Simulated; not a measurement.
## PbI₂ (R-3m, No. 166; start mp-569595): properties by level of theory

| level (code) | lattice constant a (Å) | lattice parameter c (Å) |
|---|---|---|
| PBE | 4.675 | 47.049 |
| PBEsol | 4.541 | 42.692 |
| PBE-D3(BJ) | 4.555 | 42.101 |
| PBE-D4 | 4.547 | 41.993 |

Caveats: the relaxation could not lower the start's symmetry, so the cell can be a saddle point above a distorted one (PBE, PBEsol, PBE-D3(BJ), PBE-D4). The program's density-functional and Hartree–Fock values are scalar-relativistic unless marked +SOC, with PAW data made under PBE.

Static lattice: no zero-point or thermal effects.

A start named mp-… is a Materials Project structure, which can be a computed phase never made.

The program is a code for electronic structure.
